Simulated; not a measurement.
The reference is ZnS in the zinc blende structure (space group F-43m, No. 216; a = 5.443 Å). Axes: x, y, z lie along the cube axes.

Computed with DFT with PBE, PAW potentials and a 420 eV plane-wave cutoff, scalar-relativistic without spin-orbit coupling.

Base values:

Band gap: 2.02 eV
Valence-band top at Γ: 0.00, 0.00, 0.00 eV

Modification: compressive biaxial strain of 0.83 % in the plane normal to [111], as in epitaxy on a mismatched substrate; the out-of-plane cell vector and the atoms relax.

Problem. Estimate the effect on the in-plane stress, band gap, ratio −ε⊥/ε∥ and valence-band top at Γ.

Solution. The mean in-plane stress (compression positive) amounts to +1.3 GPa; the band gap goes up by 0.02 eV to 2.04 eV; the ratio −ε⊥/ε∥ comes out as 0.61; the valence-band top at Γ (three highest levels, from the VBM) changes from 0.00, 0.00, 0.00 eV to 0.00, 0.00, -0.07 eV.

Stability against distortions was not tested.
